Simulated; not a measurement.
Here is the system:

```xyz
8
Lattice="3.2975 0.0161 -0.0367 -1.6348 2.7280 -0.0508 -0.1150 -0.2504 10.0184" Properties=species:S:1:pos:R:3 pbc="T T T"
Sc     1.5513     0.6882     8.0060
Sc    -0.0248     1.7441     2.9879
Al    -0.0485    -0.0955     5.2130
Al     0.0150     0.0377     0.2031
C     -0.0912     1.6218     9.3952
C      1.6029     0.8066     4.3914
O     -0.0943    -0.1867     6.9897
O     -0.0369    -0.1115     1.9772
```

No spin polarisation.

Calculations: r2SCAN (PAW; 500 eV plane waves; scalar-relativistic without spin-orbit coupling), earlier PAW set. Γ-centred 12×12×4 mesh, Fermi–Dirac width 0.05 eV.

**Question.** Predict the electron mass, stress, valence-band top at Γ and band gap.

**Answer.** The electron mass is 0.27 mₑ along x, 1.3 mₑ along y, 2.0 mₑ along z (at M), the stress (xx, yy, zz, yz, xz, xy; compression positive) is (-1.60, 10.35, 7.70, 5.87, 2.84, -1.56) GPa and the valence-band top at Γ (three highest levels, from the VBM) is 0.00, -0.17, -0.29 eV. The band gap is 1.33 eV.

The cells carry an imposed strain or load. Masses are band curvatures over ±0.01 Å⁻¹ around the edge. Whether these cells are dynamically stable was not tested. All final runs are without spin polarisation. The cell was made from ScAlCO (space group P6_3mc, No. 186; a cell from a computed database, its experimental status unchecked) by this change: strain tensor (xx, yy, zz, yz, xz, xy) = (+1.62, −2.64, −1.59, −2.46, −1.13, +0.50) %.
